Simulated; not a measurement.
For Ti3Al (P6₃/mmc, No. 194), LDA (plane waves, PAW) gives:

```
Item                                  Result
------------------------------  ------------
equilibrium lattice constant a       5.616 Å
lattice parameter c                  4.566 Å
cohesive energy                 6.14 eV/atom
```

Question: What does r²SCAN+rVV10 (PAW) give for the same quantities?

Answer: 
- lattice constant a: 5.735 Å (rises by 2.1 %)
- lattice parameter c: 4.622 Å (grows by 1.2 %)
- cohesive energy: 4.92 eV/atom (drops by 1.22 eV/atom)

Changes are worked out from the printed values.

Unless a cell is named, each level is at its own relaxed cell (LDA 15.59, r²SCAN+rVV10 16.45 Å³/atom).

The crystal itself was run without spin with LDA, r²SCAN+rVV10; a magnetic state was not tried in these runs. The cohesive energies are taken against spin-polarised free atoms. The Ti atom has a moment of about 3.3 μB with LDA (fractional occupations) and 4 μB with r²SCAN+rVV10, whereas the real atom's ground state is a triplet (3d²4s², 2 μB), so part of the change in cohesive energy may come from the atom.

The program's density-functional and Hartree–Fock values are scalar-relativistic unless marked +SOC, with PAW data made under PBE.
